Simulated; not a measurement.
## Effect of 4 layers on SnS

Base system: SnS in the GeS type structure (space group Pnma, No. 62; a = 10.912 Å, b = 3.953 Å, c = 4.112 Å).

Now apply this change: a free-standing slab of 4 layers (16 atoms, 4 a layer) is cut normal to the stacking axis, with 15 Å of vacuum and the in-plane cell relaxed.

Computed with PBEsol-D3(BJ) (plane waves to 420 eV, PAW, no spin-orbit coupling). k-mesh 8×8×1 (Γ-centred); smearing 0.05 eV (Fermi–Dirac), for the changed cell.

```json
[
 {"quantity": "layer's space group (with vacuum)", "base": "–", "changed": "P2_1/m (No. 11)", "shift": "–"},
 {"quantity": "shortest interatomic distance", "base": "2.611 Å", "changed": "2.578 Å", "shift": "-0.0336 Å"},
 {"quantity": "band gap", "base": "0.30 eV", "changed": "0.55 eV", "shift": "+0.25 eV"},
 {"quantity": "gap character", "base": "–", "changed": "indirect, Y₂–Γ (17 % along) → Γ", "shift": "–"},
 {"quantity": "smallest direct gap", "base": "0.79 eV", "changed": "0.79 eV", "shift": "0.00 eV"},
 {"quantity": "excess energy per area of both faces (slab less bulk energy over the cell's area: twice a surface energy)", "base": "–", "changed": "0.96 J/m²", "shift": "–"},
 {"quantity": "thickness between the outermost nuclei", "base": "–", "changed": "19.21 Å", "shift": "–"},
 {"quantity": "in-plane lattice parameter a", "base": "3.953 Å", "changed": "3.969 Å", "shift": "+0.016 Å"}
]
```

Final structure:

```
CELL_PARAMETERS angstrom
      3.96949     0.00000     0.00000
      0.00000     4.09014     0.00000
      0.00000     0.00000    34.26501
ATOMIC_POSITIONS crystal
  Sn 0.75000 0.56631 0.21967
  S  0.25000 0.02006 0.22811
  S  0.75000 0.52044 0.29470
  Sn 0.25000 0.08006 0.30334
  Sn 0.75000 0.91255 0.37833
  S  0.25000 0.47867 0.38702
  S  0.75000 0.97835 0.45397
  Sn 0.25000 0.41185 0.46267
  Sn 0.75000 0.58815 0.53733
  S  0.25000 0.02165 0.54603
  S  0.75000 0.52133 0.61298
  Sn 0.25000 0.08745 0.62167
  Sn 0.75000 0.91994 0.69666
  S  0.25000 0.47956 0.70530
  S  0.75000 0.97994 0.77189
  Sn 0.25000 0.43369 0.78033
```

The excess energy carries the mismatch between the slab's and the bulk's meshes. No phonon test of stability was made. k-point labels follow each cell's own Brillouin zone.

The program is a first-principles code.
